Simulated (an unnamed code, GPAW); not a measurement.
A GPAW input for a self-consistent single point of In3Ga (Fm-3m, 4 atoms in the cell) (DFT LDA (Perdew-Wang 92), plane waves, GPAW PAW datasets LDA (gpaw-data 1.0.1)):

```python
from ase import Atoms
from ase.units import GPa
from gpaw import GPAW

atoms = Atoms(['In', 'In', 'In', 'Ga'],
              cell=[[0.000000, 3.665640, 3.665640],
                    [3.665640, 0.000000, 3.665640],
                    [3.665640, 3.665640, 0.000000]],
              positions=[[1.832820, 1.832820, 1.832820],
                         [5.498460, 5.498460, 5.498460],
                         [3.665640, 3.665640, 3.665640],
                         [0.000000, 0.000000, 0.000000]],
              pbc=True)

calc = GPAW(mode={'name': 'pw', 'ecut': 550},
            xc='LDA',
            kpts={'size': (10, 10, 10), 'gamma': True},
            occupations={'name': 'methfessel-paxton', 'width': 0.1, 'order': 0},
            nbands=-10,
            convergence={'density': 1e-05, 'energy': 1e-05},
            symmetry={'symmorphic': False, 'tolerance': 0.0005},
            maxiter=150)

atoms.calc = calc

energy = atoms.get_potential_energy()
print('Energy (eV):', round(energy, 6))
forces = atoms.get_forces()
print('Forces (eV/Ang):')
print(forces.round(5))
stress = atoms.get_stress()
print('Stress (GPa, Voigt):', (stress / GPa).round(4))
```

Question: Translate this input to the unnamed code.

Answer: This is the input that was run; spellings and numerical settings could be chosen otherwise.

Unnamed-code input:
```yaml
crystal:
  lattice:
    - [0.00000000, 3.66564000, 3.66564000]
    - [3.66564000, 0.00000000, 3.66564000]
    - [3.66564000, 3.66564000, 0.00000000]
  atoms:
    - { symbol: In, position: [0.25000000, 0.25000000, 0.25000000] }
    - { symbol: In, position: [0.75000000, 0.75000000, 0.75000000] }
    - { symbol: In, position: [0.50000000, 0.50000000, 0.50000000] }
    - { symbol: Ga, position: [0.00000000, 0.00000000, 0.00000000] }
basis:
  ecutwfc: 420.0
kpoints:
  mp_grid: { grid: [10, 10, 10] }
hamiltonian:
  xc: lda
  pseudopotentials: { paw: { folder: ./paw }, kind: paw }
scf:
  occupations: { method: gaussian, width: 0.1 }
output:
  forces: true
  eigenvalues: true
  stress: true
```

Basis, cutoffs, solver keys and any potentials are the target program's own. This input uses DFT, LDA (PW92), plane waves, PAW files made with PBE. Both programs use the PW92 parametrisation here, but GPAW's Ga dataset keeps the 3d electrons in the core (3 valence electrons), while the unnamed code's treats them as valence (13). Both were run: pressure -3.19 GPa in GPAW and -2.72 in the unnamed code. The unnamed code's pressure is the one without its finite-basis correction.

On GPAW: the starting cell comes from a database of computed structures (which also holds hypothetical and non-ambient phases and stackings), without a prior relaxation at this level. With a pressure of about -3 GPa the cell is away from its equilibrium volume at this level.

On the unnamed code: the starting cell comes from a database of computed structures (which also holds hypothetical and non-ambient phases and stackings), without a prior relaxation at this level.
